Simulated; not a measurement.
Start of a relaxation of PtSe2 on PtSe2 (PtSe2 octahedral (1T)):

```
CELL_PARAMETERS angstrom
      9.80709     0.00000     0.00000
     -4.90355     8.49319     0.00000
      0.00000     0.00000    26.49000
ATOMIC_POSITIONS crystal
  Se 0.23810 0.04762 0.33975
  Se 0.38095 0.47619 0.33975
  Se 0.52381 0.90476 0.33975
  Se 0.66667 0.33333 0.33975
  Se 0.80952 0.76190 0.33975
  Se 0.95238 0.19048 0.33975
  Se 0.09524 0.61905 0.33975
  Pt 0.00000 0.00000 0.38920
  Pt 0.14286 0.42857 0.38920
  Pt 0.28571 0.85714 0.38920
  Pt 0.42857 0.28571 0.38920
  Pt 0.57143 0.71429 0.38920
  Pt 0.71429 0.14286 0.38920
  Pt 0.85714 0.57143 0.38920
  Se 0.19048 0.23810 0.43866
  Se 0.33333 0.66667 0.43866
  Se 0.47619 0.09524 0.43866
  Se 0.61905 0.52381 0.43866
  Se 0.76191 0.95238 0.43866
  Se 0.90476 0.38095 0.43866
  Se 0.04762 0.80952 0.43866
  Se 0.33333 0.66667 0.56134
  Se 0.19048 0.95238 0.56134
  Se 0.47619 0.38095 0.56134
  Se 0.76190 0.80952 0.56134
  Se 0.61905 0.09524 0.56134
  Se 0.90476 0.52381 0.56134
  Se 0.04762 0.23810 0.56134
  Pt 0.14286 0.71429 0.61080
  Pt 0.00000 0.00000 0.61080
  Pt 0.28571 0.42857 0.61080
  Pt 0.57143 0.85714 0.61080
  Pt 0.42857 0.14286 0.61080
  Pt 0.71429 0.57143 0.61080
  Pt 0.85714 0.28571 0.61080
  Se 0.38095 0.90476 0.66025
  Se 0.23809 0.19048 0.66025
  Se 0.52381 0.61905 0.66025
  Se 0.80952 0.04762 0.66025
  Se 0.66667 0.33333 0.66025
  Se 0.95238 0.76190 0.66025
  Se 0.09524 0.47619 0.66025
```

The numbers are results of PBE+D3(BJ) (plane waves to 420 eV, PAW), not measurements. Spin–orbit coupling is left out. Its k-point mesh 4×4×1, Fermi–Dirac width 0.01 eV. A dipole correction is on.

Held fixed: the whole cell; free forces relaxed under 0.02 eV/Å.

Question: What does it relax into, and how much energy is released?

Answer: The energy falls by 0.088 eV, and the end has space group P312, which the start had and the run cannot lower; the largest move of an atom within the cell is 0.124 Å (Pt8).

```
CELL_PARAMETERS angstrom
      9.80709     0.00000     0.00000
     -4.90355     8.49319     0.00000
      0.00000     0.00000    26.49000
ATOMIC_POSITIONS crystal
  Se 0.23604 0.04840 0.34269
  Se 0.38196 0.47708 0.34183
  Se 0.52292 0.90488 0.34183
  Se 0.66667 0.33333 0.34134
  Se 0.81236 0.76396 0.34269
  Se 0.95160 0.18764 0.34269
  Se 0.09512 0.61804 0.34183
  Pt 0.00000 0.00000 0.39390
  Pt 0.14267 0.42740 0.39193
  Pt 0.28473 0.85733 0.39193
  Pt 0.42928 0.28671 0.39204
  Pt 0.57260 0.71527 0.39193
  Pt 0.71329 0.14257 0.39204
  Pt 0.85743 0.57072 0.39204
  Se 0.19370 0.23985 0.44273
  Se 0.33333 0.66667 0.44021
  Se 0.47494 0.09578 0.44183
  Se 0.62084 0.52506 0.44183
  Se 0.76015 0.95385 0.44273
  Se 0.90422 0.37916 0.44183
  Se 0.04615 0.80630 0.44273
  Se 0.33333 0.66667 0.55979
  Se 0.19370 0.95385 0.55727
  Se 0.47494 0.37916 0.55817
  Se 0.76015 0.80630 0.55727
  Se 0.62084 0.09578 0.55817
  Se 0.90422 0.52506 0.55817
  Se 0.04615 0.23985 0.55727
  Pt 0.14267 0.71527 0.60807
  Pt 0.00000 0.00000 0.60610
  Pt 0.28473 0.42740 0.60807
  Pt 0.57260 0.85733 0.60807
  Pt 0.42928 0.14257 0.60796
  Pt 0.71329 0.57072 0.60796
  Pt 0.85743 0.28671 0.60796
  Se 0.38196 0.90488 0.65817
  Se 0.23604 0.18764 0.65731
  Se 0.52292 0.61804 0.65817
  Se 0.81236 0.04840 0.65731
  Se 0.66667 0.33333 0.65866
  Se 0.95160 0.76396 0.65731
  Se 0.09512 0.47708 0.65817
```
